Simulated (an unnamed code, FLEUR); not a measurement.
A FLEUR input for a self-consistent single point of BaGaSnH (P3m1, 4 atoms in the cell) (DFT, PBEsol, all-electron FLAPW (FLEUR), scalar-relativistic valence):

Input of the input generator:

```
BaGaSnH crystal
&input film=f /
8.7103907230 -0.0000001178 0.0000000000
-4.3551952595 7.5434197019 0.0000000000
0.0000000000 0.0000000000 10.2008927988
1.0
1.0 1.0 1.0

4
56 0.3333333333 0.6666666667 0.9998500000
31 -0.0000000000 0.0000000000 0.4132900000
50 0.6666666667 0.3333333333 0.5407500000
1 -0.0000000000 0.0000000000 0.0898100000

&comp jspins=1 /
&exco xctyp='PBEs' /
&kpt div1=7 div2=7 div3=5 /
&end /
```

```xml
<?xml version="1.0" encoding="UTF-8" standalone="no"?>
<fleurInput fleurInputVersion="0.39">
   <comment>
      BaGaSnH crystal                                                                                     
   </comment>
   <calculationSetup>
      <cutoffs Kmax="4.8" Gmax="19.2" GmaxXC="19.2" numbands="0"/>
      <scfLoop itmax="80" minDistance="0.00001" maxIterBroyd="15" imix="Anderson" alpha="0.05" precondParam="0.0" spinf="2.0"/>
      <coreElectrons ctail="T" frcor="F" kcrel="0" coretail_lmax="0"/>
      <xcFunctional name="PBEs" relativisticCorrections="F"/>
      <magnetism jspins="1"/>
      <soc l_soc="F" theta="0.0" phi="0.0" spav="F"/>
      <expertModes spex="0" secvar="F"/>
      <geometryOptimization l_f="T" forcealpha="1.0" forcemix="BFGS" epsdisp="0.00001" epsforce="0.00001"/>
      <ldaU l_linMix="F" mixParam="0.05" spinf="1.0"/>
   </calculationSetup>
   <cell>
      <bzIntegration valenceElectrons="38.0" mode="gauss" fermiSmearingEnergy="0.00367493">
         <kPointListSelection listName="default-1"/>
         <!-- k-points included here -->
         <xi:include xmlns:xi="http://www.w3.org/2001/XInclude" href="kpts.xml"> </xi:include>
      </bzIntegration>
      <!-- symmetry operations included here -->
      <xi:include xmlns:xi="http://www.w3.org/2001/XInclude" href="sym.xml"> </xi:include>
      <bulkLattice scale="1.0">
         <bravaisMatrix>
            <row-1>    8.7103907229999997    -0.0000001178000000     0.0000000000000000</row-1>
            <row-2>   -4.3551952595000003     7.5434197019000004     0.0000000000000000</row-2>
            <row-3>    0.0000000000000000     0.0000000000000000    10.2008927988000000</row-3>
         </bravaisMatrix>
      </bulkLattice>
   </cell>
   <atomSpecies>
      <species name="Barium (Ba)" element="Ba" atomicNumber="56">
         <mtSphere radius="2.63" gridPoints="925" logIncrement="0.014"/>
         <atomicCutoffs lmax="10" lnonsphr="8"/>
         <electronConfig flipSpins="F">
            <coreConfig>(1s1/2) (2s1/2) (2p1/2) (2p3/2) (3s1/2) (3p1/2) (3p3/2) (4s1/2) (3d3/2) (3d5/2) (4p1/2) (4p3/2) (4d3/2) (4d5/2)</coreConfig>
            <valenceConfig>(5s1/2) (5p1/2) (5p3/2) (6s1/2)</valenceConfig>
         </electronConfig>
         <energyParameters s="6" p="6" d="5" f="4"/>
         <lo type="SCLO" l="0" n="5" eDeriv="0"/>
         <lo type="SCLO" l="1" n="5" eDeriv="0"/>
      </species>
      <species name="Gallium (Ga)" element="Ga" atomicNumber="31">
         <mtSphere radius="2.10" gridPoints="741" logIncrement="0.017"/>
         <atomicCutoffs lmax="8" lnonsphr="6"/>
         <electronConfig flipSpins="F">
            <coreConfig>(1s1/2) (2s1/2) (2p1/2) (2p3/2) (3s1/2) (3p1/2) (3p3/2)</coreConfig>
            <valenceConfig>(4s1/2) (3d3/2) (3d5/2) (4p1/2) (4p3/2)</valenceConfig>
            <stateOccupation state="(4p1/2)" spinUp="0.1666666666667" spinDown="0.1666666666667"/>
            <stateOccupation state="(4p3/2)" spinUp="0.3333333333333" spinDown="0.3333333333333"/>
         </electronConfig>
         <energyParameters s="4" p="4" d="3" f="4"/>
         <lo type="HELO" l="2" n="4" eDeriv="0"/>
      </species>
      <species name="Tin (Sn)" element="Sn" atomicNumber="50">
         <mtSphere radius="2.63" gridPoints="925" logIncrement="0.014"/>
         <atomicCutoffs lmax="10" lnonsphr="8"/>
         <electronConfig flipSpins="F">
            <coreConfig>(1s1/2) (2s1/2) (2p1/2) (2p3/2) (3s1/2) (3p1/2) (3p3/2) (4s1/2) (3d3/2) (3d5/2) (4p1/2) (4p3/2)</coreConfig>
            <valenceConfig>(5s1/2) (4d3/2) (4d5/2) (5p1/2) (5p3/2)</valenceConfig>
            <stateOccupation state="(5p1/2)" spinUp="0.3333333333333" spinDown="0.3333333333333"/>
            <stateOccupation state="(5p3/2)" spinUp="0.6666666666667" spinDown="0.6666666666667"/>
         </electronConfig>
         <energyParameters s="5" p="5" d="5" f="4"/>
         <lo type="SCLO" l="2" n="4" eDeriv="0"/>
      </species>
      <species name="Hydrogen (H)" element="H" atomicNumber="1">
         <mtSphere radius="0.91" gridPoints="321" logIncrement="0.025"/>
         <atomicCutoffs lmax="6" lnonsphr="4"/>
         <electronConfig flipSpins="F">
            <coreConfig></coreConfig>
            <valenceConfig>(1s1/2)</valenceConfig>
            <stateOccupation state="(1s1/2)" spinUp="0.5" spinDown="0.5"/>
         </electronConfig>
         <energyParameters s="1" p="2" d="3" f="4"/>
      </species>
   </atomSpecies>
   <atomGroups>
      <atomGroup species="Barium (Ba)">
         <relPos label="                   1">1.000/3.000 -1.000/3.000 -.0001500000</relPos>
         <force calculate="T" relaxXYZ="TTT"/>
      </atomGroup>
      <atomGroup species="Gallium (Ga)">
         <relPos label="                   2">.0000000000 .0000000000 .4132900000</relPos>
         <force calculate="T" relaxXYZ="TTT"/>
      </atomGroup>
      <atomGroup species="Tin (Sn)">
         <relPos label="                   3">-1.000/3.000 1.000/3.000 -.4592500000</relPos>
         <force calculate="T" relaxXYZ="TTT"/>
      </atomGroup>
      <atomGroup species="Hydrogen (H)">
         <relPos label="                   4">.0000000000 .0000000000 .0898100000</relPos>
         <force calculate="T" relaxXYZ="TTT"/>
      </atomGroup>
   </atomGroups>
   <output dos="F" band="F" slice="F">
      <checks vchk="F" cdinf="F"/>
      <bandDOS minEnergy="-.5*Htr" maxEnergy="0.5*Htr" sigma="0.015" storeEVData="T"/>
      <vacuumDOS vacdos="F" integ="F" star="F" nstars="0" locx1="0.0" locy1="0.0" locx2="0.0" locy2="0.0" nstm="0" tworkf="0.0"/>
      <unfoldingBand unfoldBand="F" supercellX="1" supercellY="1" supercellZ="1"/>
      <plotting iplot="0" polar="F">
         <plot TwoD="T" vec1="  1.0  0.0  0.0" vec2="  0.0  1.0  0.0" vec3="  0.0  0.0  1.0" zero="  0.0  0.0  0.0" file="plot"/>
      </plotting>
      <chargeDensitySlicing numkpt="0" minEigenval="0.0" maxEigenval="0.0" nnne="0" pallst="F"/>
      <specialOutput eonly="F"/>
      <magneticCircularDichroism mcd="F" energyLo="-10.0" energyUp="0.0"/>
   </output>
  <!-- We include the file relax.xml here to enable relaxations (see documentation) -->
  <xi:include xmlns:xi="http://www.w3.org/2001/XInclude" href="relax.xml"> <xi:fallback/> </xi:include>
</fleurInput>
```

Q: Give the unnamed-code input for the same structure, mesh, smearing and functional.

A: One input that does it (others would too):

Unnamed-code input:
```yaml
# BaGaSnH
crystal:
  lattice:
    - [4.60934000, 0.00000000, 0.00000000]
    - [-2.30467000, 3.99180600, 0.00000000]
    - [0.00000000, 0.00000000, 5.39808000]
  atoms:
    - { symbol: Ba, position_ang: [-0.00000230, 2.66120533, 5.39727029] }
    - { symbol: Ga, position_ang: [0.00000000, 0.00000000, 2.23097248] }
    - { symbol: Sn, position_ang: [2.30467230, 1.33060067, 2.91901176] }
    - { symbol: H, position_ang: [0.00000000, 0.00000000, 0.48480156] }
kpoints:
  mp_grid:
    grid: [7, 7, 5]
hamiltonian:
  xc: pbesol
  pseudopotentials:
    paw: { folder: ./paw }
    kind: paw
scf:
  occupations:
    method: gaussian
    width: 0.1 eV
output:
  forces: true
  eigenvalues: true
  stress: true
```

Basis, cutoffs, solver keys and any potentials are the target program's own. This input uses DFT, PBEsol, plane waves, PAW files made with PBE.

The starting cell comes from a database of computed structures (which also holds hypothetical and non-ambient phases and stackings), without a prior relaxation at this level.
